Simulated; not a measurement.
The parent structure is Cr2GaC (space group P6_3/mmc, No. 194; a = 2.832 Å, c = 12.383 Å; non-magnetic; a cell from a computed database, its experimental status unchecked).

Computed with Kohn–Sham DFT with the PBEsol functional, run with PAW and 420 eV plane waves, no spin-orbit coupling.

Before the change:

| Property | Value |
|---|---|
| Pressure | 0.0 GPa |
| Band gap | zero |

The change: an isotropic linear strain of −2.78 %, atoms relaxed at fixed cell.

Problem. What does the calculation give for the energy relative to the base after the change?

Solution. The energy increases by 53 meV/atom.

Problem. How does this affect the largest internal atomic displacement?

Solution. The largest internal atomic displacement is 0.035 Å.

Problem. Predict the new pressure.

Solution. The pressure (mean of the normal stresses, compression positive) goes from zero to 21.3 GPa.

Problem. What does the calculation give for the band gap after the change?

Solution. The band gap stays zero.

No phonon test of stability was made. Seeded moments were not kept for the base. All final runs are without spin polarisation.
